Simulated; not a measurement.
```yaml
crystal:
  lattice:
    - [4.84092, -1.61635, 5.91460]
    - [6.34338, 4.79730, -0.09245]
    - [-1.47550, 6.34257, 5.93754]
  atoms:
    - { symbol: Sc, position: [0.84805, 0.84480, 0.83467] }
    - { symbol: Ga, position: [0.09721, 0.58621, 0.57486] }
    - { symbol: Ga, position: [0.60454, 0.07658, 0.09219] }
    - { symbol: Ga, position: [0.36062, 0.32439, 0.33386] }
    - { symbol: Sc, position: [0.90398, 0.41662, 0.40737] }
    - { symbol: Ga, position: [0.16111, 0.16141, 0.16866] }
    - { symbol: Sc, position: [0.64652, 0.66563, 0.66403] }
    - { symbol: Sc, position: [0.39743, 0.91049, 0.92179] }
    - { symbol: Ga, position: [0.02597, 0.79247, 0.17806] }
    - { symbol: Sc, position: [0.25996, 0.51928, 0.93501] }
    - { symbol: Ga, position: [0.78978, 0.03046, 0.41636] }
    - { symbol: Sc, position: [0.52735, 0.27833, 0.67125] }
    - { symbol: Sc, position: [0.72296, 0.46297, 0.07636] }
    - { symbol: Ga, position: [0.97338, 0.22528, 0.83099] }
    - { symbol: Ga, position: [0.45708, 0.70933, 0.32965] }
    - { symbol: Sc, position: [0.21932, 0.97014, 0.57419] }
    - { symbol: O, position: [0.00658, 0.02373, 0.74826] }
    - { symbol: O, position: [0.25139, 0.75197, 0.49186] }
    - { symbol: O, position: [0.75917, 0.24975, 0.99000] }
    - { symbol: O, position: [0.49559, 0.50667, 0.24349] }
    - { symbol: O, position: [0.75315, 0.22985, 0.50314] }
    - { symbol: O, position: [0.00191, 0.99883, 0.25402] }
    - { symbol: O, position: [0.48295, 0.48971, 0.76539] }
    - { symbol: O, position: [0.22822, 0.74102, 0.01329] }
    - { symbol: O, position: [0.07826, 0.58428, 0.34872] }
    - { symbol: O, position: [0.35723, 0.29271, 0.11014] }
    - { symbol: O, position: [0.84046, 0.82240, 0.58622] }
    - { symbol: O, position: [0.58905, 0.06401, 0.86268] }
    - { symbol: O, position: [0.65631, 0.68839, 0.90041] }
    - { symbol: O, position: [0.91453, 0.43371, 0.65475] }
    - { symbol: O, position: [0.41189, 0.92764, 0.16345] }
    - { symbol: O, position: [0.16847, 0.19185, 0.39106] }
    - { symbol: O, position: [0.43123, 0.90723, 0.68329] }
    - { symbol: O, position: [0.66251, 0.63803, 0.43174] }
    - { symbol: O, position: [0.17972, 0.16741, 0.93316] }
    - { symbol: O, position: [0.95350, 0.39995, 0.16711] }
    - { symbol: O, position: [0.31378, 0.35536, 0.55417] }
    - { symbol: O, position: [0.58281, 0.10067, 0.31638] }
    - { symbol: O, position: [0.06604, 0.61009, 0.79830] }
    - { symbol: O, position: [0.81995, 0.85038, 0.07966] }
```

Method: PBE (plane waves to 420 eV, PAW). No spin–orbit coupling; PBE gaps are too small against experiment. Its k-point mesh 3×3×3, Fermi–Dirac width 0.01 eV.

Problem. Give the composition and order of this alloy cell, and its volume, bond lengths and gap.

Solution. A 40-atom cell of (Ga,Sc)2O3 started in the beta-gallia structure, site fractions Ga 0.500, Sc 0.500, short-range order 0.00 in the first shell of the mixed sites (0 is random, a negative value favours unlike neighbours), space group P1 at the end.
| Item | Result |
|---|---|
| volume per atom | 12.03 Å³ |
| O–Sc bonds | 2.076 Å on average, from 1.958 to 2.265 (40) |
| Ga–O bonds | 1.970 Å on average, from 1.857 to 2.203 (39) |
| PBE gap over the mesh and listed points off it | 3.18 eV |
